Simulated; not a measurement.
Start of a relaxation of Ga(P,N) alloy cell Ga16NP15 (zinc blende start), prepared with a machine-learned potential:

```
CELL_PARAMETERS angstrom
     -5.44996     5.44996     5.44996
      5.44996    -5.44996     5.44996
      5.44996     5.44996    -5.44996
ATOMIC_POSITIONS crystal
  Ga 0.99916 0.25170 0.75000
  Ga 0.99916 0.50000 0.50170
  Ga 0.00084 0.75254 0.25084
  Ga 0.25170 0.99916 0.75000
  Ga 0.00084 0.00084 0.00254
  Ga 0.28087 0.28087 0.53087
  Ga 0.25170 0.50000 0.24916
  Ga 0.50000 0.71913 0.75000
  Ga 0.24746 0.74830 0.99830
  Ga 0.50000 0.99916 0.50170
  Ga 0.50000 0.25170 0.24916
  Ga 0.71913 0.50000 0.75000
  Ga 0.50000 0.50000 0.96913
  Ga 0.74830 0.74830 0.49746
  Ga 0.75254 0.00084 0.25084
  Ga 0.74830 0.24746 0.99830
  P  0.25771 0.50000 0.99800
  P  0.25771 0.74800 0.75000
  P  0.25200 0.00971 0.50200
  P  0.50000 0.25771 0.99800
  P  0.25200 0.25200 0.25971
  N  0.50000 0.50000 0.75000
  P  0.50000 0.74800 0.50771
  P  0.74229 0.99029 0.99229
  P  0.50000 0.00000 0.25000
  P  0.74800 0.25771 0.75000
  P  0.74800 0.50000 0.50771
  P  0.99029 0.74229 0.99229
  P  0.74229 0.74229 0.24029
  P  0.00000 0.00000 0.75000
  P  0.00971 0.25200 0.50200
  P  0.00000 0.50000 0.25000
```

Calculation: PBE (plane waves to 420 eV, PAW). No spin–orbit coupling. Its k-point mesh 3×3×3, Fermi–Dirac width 0.01 eV.

Held fixed: nothing of the cell; free forces relaxed under 0.03 eV/Å.

What does it relax into, and how much energy is released?

The energy falls by 0.074 eV, and the end has space group I-43m, which the start had and the run cannot lower.

```
CELL_PARAMETERS angstrom
     -5.44475     5.44475     5.44475
      5.44475    -5.44475     5.44475
      5.44475     5.44475    -5.44475
ATOMIC_POSITIONS crystal
  Ga 0.99763 0.25261 0.75000
  Ga 0.99763 0.50000 0.50261
  Ga 0.00237 0.75498 0.25237
  Ga 0.25261 0.99763 0.75000
  Ga 0.00237 0.00237 0.00498
  Ga 0.28075 0.28075 0.53075
  Ga 0.25261 0.50000 0.24763
  Ga 0.50000 0.71925 0.75000
  Ga 0.24502 0.74739 0.99739
  Ga 0.50000 0.99763 0.50261
  Ga 0.50000 0.25261 0.24763
  Ga 0.71925 0.50000 0.75000
  Ga 0.50000 0.50000 0.96925
  Ga 0.74739 0.74739 0.49502
  Ga 0.75498 0.00237 0.25237
  Ga 0.74739 0.24502 0.99739
  P  0.25454 0.50000 0.99514
  P  0.25454 0.74514 0.75000
  P  0.25486 0.00940 0.50486
  P  0.50000 0.25454 0.99514
  P  0.25486 0.25486 0.25940
  N  0.50000 0.50000 0.75000
  P  0.50000 0.74514 0.50454
  P  0.74546 0.99060 0.99546
  P  0.50000 0.00000 0.25000
  P  0.74514 0.25454 0.75000
  P  0.74514 0.50000 0.50454
  P  0.99060 0.74546 0.99546
  P  0.74546 0.74546 0.24060
  P  0.00000 0.00000 0.75000
  P  0.00940 0.25486 0.50486
  P  0.00000 0.50000 0.25000
```
